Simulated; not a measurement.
A 96-atom cell of Mg on the Ga site in wurtzite GaN, charge −1, off equilibrium (a step of a relaxation). Method: PBE, PAW (plane waves to 420 eV). 2×2×2 shifted k-points, no spin polarisation. The relaxation began from host sites, with small random moves. Other starts of this defect can end lower.

```
96
Lattice="9.655 0.000 0.000 0.000 11.149 0.000 0.000 0.000 10.486" Properties=species:S:1:pos:R:3 pbc="T T T"
Mg    -0.001     1.832     5.270
Ga     0.021     3.703     2.637
Ga     1.631     0.921     2.656
Ga     1.570     4.637     5.231
N     -0.003     1.878     1.954
N      0.029     3.773     4.579
N      1.619     0.903     4.592
N      1.610     4.646     1.958
Ga    -0.002     1.864    10.497
Ga    -0.019     3.701     7.842
Ga     1.601     0.935     7.837
Ga     1.604     4.641    10.480
N      0.000     1.866     7.215
N     -0.006     3.715     9.834
N      1.608     0.928     9.840
N      1.603     4.670     7.207
Ga     0.009     7.436     5.231
Ga     0.003     9.295     2.620
Ga     1.605     6.501     2.625
Ga     1.605    10.213     5.264
N     -0.001     7.435     1.976
N      0.013     9.261     4.606
N      1.619     6.515     4.590
N      1.609    10.213     1.968
Ga    -0.002     7.434    10.482
Ga    -0.003     9.300     7.848
Ga     1.601     6.495     7.858
Ga     1.602    10.218    10.485
N      0.002     7.436     7.217
N      0.006     9.287     9.832
N      1.611     6.505     9.832
N      1.592    10.225     7.194
Ga     3.201     1.856     5.260
Ga     3.214     3.713     2.619
Ga     4.828     0.929     2.630
Ga     4.824     4.652     5.247
N      3.216     1.855     1.974
N      3.203     3.708     4.603
N      4.833     0.936     4.603
N      4.826     4.633     1.978
Ga     3.207     1.849    10.486
Ga     3.216     3.724     7.863
Ga     4.815     0.928     7.867
Ga     4.821     4.637    10.486
N      3.221     1.832     7.207
N      3.218     3.715     9.837
N      4.826     0.927     9.838
N      4.833     4.649     7.217
Ga     3.216     7.430     5.247
Ga     3.213     9.285     2.630
Ga     4.822     6.498     2.621
Ga     4.831    10.225     5.239
N      3.217     7.434     1.976
N      3.224     9.279     4.598
N      4.825     6.497     4.598
N      4.824    10.225     1.981
Ga     3.214     7.434    10.483
Ga     3.224     9.290     7.868
Ga     4.826     6.501     7.872
Ga     4.826    10.225    10.493
N      3.216     7.431     7.217
N      3.218     9.290     9.841
N      4.824     6.502     9.842
N      4.833    10.229     7.218
Ga     6.425     1.841     5.239
Ga     6.446     3.719     2.629
Ga     8.012     0.941     2.634
Ga     8.042     4.654     5.244
N      6.445     1.859     1.972
N      6.441     3.717     4.583
N      8.024     0.915     4.571
N      8.031     4.653     1.968
Ga     6.442     1.857    10.488
Ga     6.433     3.690     7.862
Ga     8.071     0.933     7.844
Ga     8.047     4.647    10.485
N      6.441     1.875     7.210
N      6.435     3.714     9.833
N      8.048     0.928     9.843
N      8.056     4.662     7.211
Ga     6.428     7.430     5.245
Ga     6.441     9.294     2.620
Ga     8.046     6.497     2.625
Ga     8.029    10.208     5.226
N      6.437     7.436     1.979
N      6.428     9.285     4.598
N      8.037     6.513     4.595
N      8.043    10.219     1.961
Ga     6.442     7.430    10.488
Ga     6.436     9.289     7.875
Ga     8.052     6.490     7.851
Ga     8.048    10.217    10.485
N      6.440     7.432     7.221
N      6.436     9.288     9.844
N      8.041     6.502     9.835
N      8.049    10.223     7.220
```

Which atoms (counted from 1) feel the largest forces, and how much energy is released by the end of this relaxation?


```tsv
atom	Fx	Fy	Fz	size (eV/Å)
N13	0.08	-0.08	1.50	1.50
N7	1.01	-0.49	-0.12	1.13
N71	-0.90	-0.60	0.05	1.09
Mg1	-0.11	0.48	-0.91	1.03
N6	-0.89	0.19	-0.15	0.92
Ga20	0.14	0.42	-0.75	0.87
```
Relaxation lowers the energy by 0.35 eV.
